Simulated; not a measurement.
C on the 1x1 (10-10) surface of wurtzite AlN (cut with top plane Al + N), one in a 2x1 cell, energies for each (31.4 Å²). Energies are against an atom of graphite, without zero-point or thermal terms; each row is named by its start (#2, #3: further inequivalent places of a kind).

Host crystal: wurtzite AlN, with a band gap (PBE, scalar-relativistic without spin-orbit coupling).

All values below come from PBE (plane waves to 420 eV, PAW).

Model: 33-atom slab, 8.9 Å thick at the start under the adsorbate (thin: gaps and levels are the slab's own), 3x4x1 mesh, Fermi-Dirac 0.01 eV, dipole correction, 16 atoms held, the rest relaxed; each run with such symmetry as its start has; spin-polarised, no spin-orbit, no U, no dispersion correction.

A negative adsorption energy means that the adsorbate is more stable on the surface than in its reference. Starts that drift may end in the same place. Heights count from the host atoms within 0.3 Å of the top one.

| starting site | E_ads (eV) | height (Å) | nearest host atom (Å) | bonded to | change of the vacuum step (eV) | lateral drift (Å) | moment (μB) |
|---|---|---|---|---|---|---|---|
| top N (the adsorbate paired with a surface N atom) | 3.43 | 0.85 | N 1.39 | Al + N | 0.76 | 0.6 | 2.0 |
| top Al (the adsorbate paired with a surface N atom) | 3.43 | 0.85 | N 1.39 | Al + N | 0.75 | 1.1 | 2.0 |
| top Al #2 | 5.53 | 1.20 | N 1.90 | 3 Al | 1.05 | 0.9 | 0.0 |
| hollow Al-Al-N-N (the adsorbate paired with a surface N atom) | 3.43 | 0.85 | N 1.39 | Al + N | 0.75 | 1.4 | 2.0 |
| hollow beside Al (the adsorbate paired with a surface N atom) | 3.54 | 0.95 | N 1.43 | Al + N | 0.75 | 0.8 | 2.0 |
| bridge Al-Al-Al-N (span 3.1 Å) | 6.16 | 1.49 | Al 2.19 | 2 Al | 0.38 | 0.3 | 2.0 |
